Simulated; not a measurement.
Output of an unnamed-code run (abridged):

```
basis.fft_grid_basis auto: the FFT boxes are laid along the combinations [[1, 0, -1], [0, 1, -1], [0, 0, 1]] of the cell's own vectors, 2.985, 2.985 and 5.171 …
Pseudopotentials: kind: paw
Pseudopotential: Co, paw, valence charge 17
Pseudopotential: O, paw, valence charge 6
Crystal: 4 atoms, lattice volume = 37.631 Å³
Basis set: ecut = 420 eV, 707 PW (Γ), FFT grids on a1−a3, a2−a3, a3, exchange–correlation on 40×40×72 points (8 copies of the dense FFT grid, shifted against one another)
Bands: 32, of which v1, the nominal top of the filled ones, is band 23 counted from 1 (22 counted from 0)
Symmetry: 12 space group operations
Space group: R-3m (ITA 166), of the structure as read, at distance tolerance 3.4e-5 Å
Magnetic group: BNS 166.102 (UNI 1332), of the structure as read, at distance tolerance 3.4e-5 Å
k-points: 85 of 729
Initial density: superposition of atomic densities (chi_scale 0.1, normalization cell, long waves kept (reshape's long-wave potential 0.00 eV rms))
Starting moments: Σ|m| = 6 μB on 2 of 4 sites
Starting magnetic order: antiferromagnet; a translation exchanges its spin sublattices: spin-degenerate at every k-point
Initial wavefunctions: pseudopotential atomic-orbital guess
Eigensolver: davidson
Functional: x = pbe(κ = 0.804, μ = 0.2195149727645171), c = pbe(β = 0.06672455060314922)
spin-down is spin-up translated by (0.5, 0.5, 0.5) …
SCF iter   1: F=—  HF=-11383.035198 eV  |F-HF|=—  |Δ(HF+E_count)|=         —  Δρ=1.05e-1 (↑1.05e-1 ↓1.05e-1)  dr2=9.63e0  dr2_m=7.01e-1  M=0.000 μB ∫|m|=4.656 μB  β_m=0.30  ethr=3.10e-3  ⟨swp⟩=5.4  Hψ=10005  notcnv=0  defer=31
Mixer restart at iter 1: flushing history
all-band conjugate gradients solve this SCF's bands
preconditioner: auto → Kerker (q_TF=auto, 2.821 Å⁻¹)
spin=Collinear: Kerker preconditioning applied to the charge; magnetization (m = ρ↑ − ρ↓) channel mixes plain (no charge-response kernel on spin).
SCF iter   2: F=—  HF=-11383.824230 eV  |F-HF|=—  |Δ(HF+E_count)|=   7.89e-1  Δρ=4.15e-2 (↑4.15e-2 ↓4.15e-2)  dr2=1.42e0  dr2_m=1.62e-1  M=0.000 μB ∫|m|=4.974 μB  β_m=0.38  ethr=3.10e-3  ⟨swp⟩=3.0  Hψ=6646  notcnv=0  defer=172
SCF iter   3: F=—  HF=-11384.368801 eV  |F-HF|=—  |Δ(HF+E_count)|=   5.45e-1  Δρ=2.11e-2 (↑2.11e-2 ↓2.11e-2)  dr2=3.12e-1  dr2_m=4.19e-2  M=0.000 μB ∫|m|=5.038 μB  β_m=0.60  ethr=3.10e-3  ⟨swp⟩=2.0  Hψ=3908  notcnv=0  defer=169
SCF iter   4: F=—  HF=-11384.498763 eV  |F-HF|=—  |Δ(HF+E_count)|=   1.30e-1  Δρ=8.78e-3 (↑8.78e-3 ↓8.78e-3)  dr2=3.84e-2  dr2_m=3.97e-3  M=0.000 μB ∫|m|=5.099 μB  β_m=0.80  ethr=6.78e-4  ⟨swp⟩=3.0  Hψ=4733  notcnv=0  defer=172
SCF iter   5: F=—  HF=-11384.517446 eV  |F-HF|=—  |Δ(HF+E_count)|=   1.87e-2  Δρ=3.08e-3 (↑3.08e-3 ↓3.08e-3)  dr2=5.24e-3  dr2_m=4.67e-4  M=0.000 μB ∫|m|=5.111 μB  β_m=0.85  ethr=8.35e-5  ⟨swp⟩=2.3  Hψ=4907  notcnv=0  defer=245
SCF iter   6: F=—  HF=-11384.517646 eV  |F-HF|=—  |Δ(HF+E_count)|=   2.00e-4  Δρ=1.53e-3 (↑1.53e-3 ↓1.53e-3)  dr2=8.26e-4  dr2_m=2.42e-4  M=0.000 μB ∫|m|=5.103 μB  β_m=0.93  ethr=1.14e-5  ⟨swp⟩=2.0  Hψ=5127  notcnv=0  defer=245
SCF iter   7: F=—  HF=-11384.518345 eV  |F-HF|=—  |Δ(HF+E_count)|=   6.98e-4  Δρ=1.04e-3 (↑1.04e-3 ↓1.04e-3)  dr2=3.16e-4  dr2_m=1.53e-4  M=0.000 μB ∫|m|=5.102 μB  β_m=0.96  ethr=1.80e-6  ⟨swp⟩=2.0  Hψ=4932  notcnv=0  defer=245
SCF iter   8: F=—  HF=-11384.518919 eV  |F-HF|=—  |Δ(HF+E_count)|=   5.74e-4  Δρ=5.82e-4 (↑5.82e-4 ↓5.82e-4)  dr2=2.00e-4  dr2_m=2.26e-5  M=0.000 μB ∫|m|=5.104 μB  β_m=0.98  ethr=6.86e-7  ⟨swp⟩=2.0  Hψ=4708  notcnv=0  defer=245
SCF iter   9: F=—  HF=-11384.519034 eV  |F-HF|=—  |Δ(HF+E_count)|=   1.15e-4  Δρ=2.71e-4 (↑2.71e-4 ↓2.71e-4)  dr2=4.83e-5  dr2_m=8.88e-6  M=0.000 μB ∫|m|=5.102 μB  β_m=0.99  ethr=4.35e-7  ⟨swp⟩=2.0  Hψ=4706  notcnv=0  defer=245
SCF iter  10: F=—  HF=-11384.519003 eV  |F-HF|=—  |Δ(HF+E_count)|=   3.03e-5  Δρ=4.88e-5 (↑4.88e-5 ↓4.88e-5)  dr2=2.40e-6  dr2_m=6.39e-8  M=0.000 μB ∫|m|=5.102 μB  β_m=1.00  ethr=1.05e-7  ⟨swp⟩=2.0  Hψ=4707  notcnv=0  defer=245
SCF iter  11: F=—  HF=-11384.519004 eV  |F-HF|=—  |Δ(HF+E_count)|=   6.98e-7  Δρ=7.55e-6 (↑7.55e-6 ↓7.55e-6)  dr2=1.77e-8  dr2_m=1.16e-8  M=0.000 μB ∫|m|=5.102 μB  β_m=1.00  ethr=5.21e-9  ⟨swp⟩=2.0  Hψ=3756  notcnv=0  defer=245
SCF iter  12: F=-11384.519004 eV  HF=-11384.519004 eV  |F-HF|=2.78e-9  |Δ(HF+E_count)|=   9.46e-9  Δρ=4.35e-6 (↑4.35e-6 ↓4.35e-6)  dr2=6.52e-9  dr2_m=2.78e-9  M=0.000 μB ∫|m|=5.102 μB  ethr=3.84e-11  ⟨swp⟩=6.8  Hψ=10911  notcnv=0
SCF 1 converged in 12 iterations: F = -11384.519004 eV  dr2 = 6.52e-9
SCF converged after 12 iterations
Magnetization: 0.0000 μB (23.0000 up, 23.0000 down)
Absolute magnetization: 5.1024 μB (∫|ρ↑−ρ↓|, with the PAW one-centre terms)
Spin contamination: 2.4708 ħ² per cell (⟨S²⟩ above its minimum at these occupations)
Per-site moments (μB) at R_I (Å): [(2.3638252338443597, 0.8708052374999997), (-2.3638252338443593, 0.8708052374999999), (4.8607371609773885e-16, 0.8708052374999999), (-4.684578439299962e-16, 0.8708052374999997)]
Free energy (F): -11384.519004 eV
Harris-Foulkes:  -11384.519004 eV  (|F-HF|=2.78e-9)
Internal energy: -11384.462316 eV  (E = F + TS)
E sigma→0 (E₀):  -11384.490660 eV
Entropy (-TS):   -0.056688 eV (-14.172 meV/atom)
Fermi energy:    14.412792 eV
--- Per-component energies (eV) ---
  E_band       = -587.112702
  E_kinetic    = 1237.499989
  E_local      = -6790.696391  (includes V_loc(G=0)·N_el)
  E_nonlocal   = 1028.906560
  E_hartree    = 2792.520793
  E_xc         = -457.982623
  E_vxc        = -588.635953  (∫ρ·V_xc dr)
  E_paw        = -3354.534384  (= ΣΔE_a)
  E_vpaw       = -1059.237661  (= ΣTr[D̂ρ^β])
  E_aug_tail   = 0.004816  (compensation charges beyond the density's cutoff)
  E_ewald      = -5840.181074
  E_smearing   = -0.056688  (= −TS)
  E_closure    = 0.000000  (closes the sum)
  Σ components = -11384.519004   (vs F -11384.519004, Δ=0.00e0)
--- Forces (eV/Å), atoms counted from 1 ---
  atom   1  Co    -0.00000000     0.00000000     0.00000000
   [... zero for the other atoms too ...]
  max |Σ_I F_I| component: 2.02e-28 eV/Å
--- Stress (GPa, compression-positive) ---
        0.798160       3.749287       3.749287
        3.749287       0.798160       3.749287
        3.749287       3.749287       0.798160
  P = ⅓ Tr σ = 0.7982 GPa (7.982 kbar)
  The stress holds the Pulay correction. Without it, at fixed plane waves, as pw.x and ABINIT print it: P = 0.0393 GPa
--- Band table (eV; the first three rows and the last of 170) ---
  k-point 0 ↑: bands = ["-82.2839", "-79.3578", "-45.7110", "-45.4891", "-45.4891", "-42.7648", "-42.6720", "-42.6720", "-5.9058", "-4.5797", "6.2177", "8.7452", "8.7452", "11.3206", "11.3222", "11.3222", "11.6956", "11.8349", "11.8349", "12.5141", [...]
  k-point 1 ↑: bands = ["-82.2836", "-79.3575", "-45.7105", "-45.4929", "-45.4901", "-42.7642", "-42.6765", "-42.6731", "-5.7827", "-4.5642", "6.4307", "8.6711", "8.7829", "10.2116", "10.8606", "10.8619", "11.7187", "12.0748", "12.1574", "12.6174", [...]
  k-point 2 ↑: bands = ["-82.2828", "-79.3566", "-45.7091", "-45.5025", "-45.4925", "-42.7626", "-42.6877", "-42.6759", "-5.4546", "-4.5222", "6.9805", "8.4166", "8.7667", "8.8692", "10.1245", "10.2835", "11.6674", "12.2923", "12.3298", "12.9267", [...]
  k-point 84 ↓: bands = ["-82.2837", "-79.3576", "-45.7104", "-45.4929", "-45.4901", "-42.7644", "-42.6765", "-42.6732", "-5.2571", "-5.1807", "7.9442", "8.1173", "9.1503", "9.5072", "9.7869", "10.0985", "11.8184", "12.0332", "12.2531", "13.0710", [...]
```

The structure:

```xyz
4
Lattice="4.2221 2.1110 2.1110 2.1110 4.2221 2.1110 2.1110 2.1110 4.2221" Properties=species:S:1:pos:R:3 pbc="T T T"
Co     0.0000     0.0000     0.0000
Co     4.2221     4.2221     4.2221
O      2.1110     2.1110     2.1110
O      6.3331     6.3331     6.3331
```
Moments meant for the start (each program seeds them in its own way; μB, in the order of the atoms Co Co O O): 3.0 -3.0 0.0 0.0.

Task: Reconstruct the input of this run.

Result: Other spellings and defaults could give the same log, and not every line can be read from it. The input that was run (DFT, PBE, plane waves, default PAW files):

Unnamed-code input:
```yaml
# CoO
crystal:
  lattice:
    - [4.222086, 2.111043, 2.111043]
    - [2.111043, 4.222086, 2.111043]
    - [2.111043, 2.111043, 4.222086]
  atoms:
    - { symbol: Co, position: [0.000000, 0.000000, 0.000000], spin: 3.0 }
    - { symbol: Co, position: [0.500000, 0.500000, 0.500000], spin: -3.0 }
    - { symbol: O, position: [0.250000, 0.250000, 0.250000] }
    - { symbol: O, position: [0.750000, 0.750000, 0.750000] }
basis:
  ecutwfc: 420.0
kpoints:
  mp_grid:
    grid: [9, 9, 9]
hamiltonian:
  xc: pbe
  pseudopotentials:
    kind: paw
magnetization:
  spin_polarized: true
scf:
  occupations:
    method: fermi_dirac
    width: 0.05
output:
  forces: true
  eigenvalues: true
  stress: true
```

The starting cell has typed, rounded lattice constants, without a prior relaxation at this level. Its lattice was rescaled by a random factor within 2.5 % of one. The magnetic order is the one reached from the typed start; others were not searched systematically. The unnamed code's pressure includes its estimate of the finite-basis (Pulay) stress. Without the estimate this run gives 0.04 GPa.

The unnamed code is an electronic-structure program.
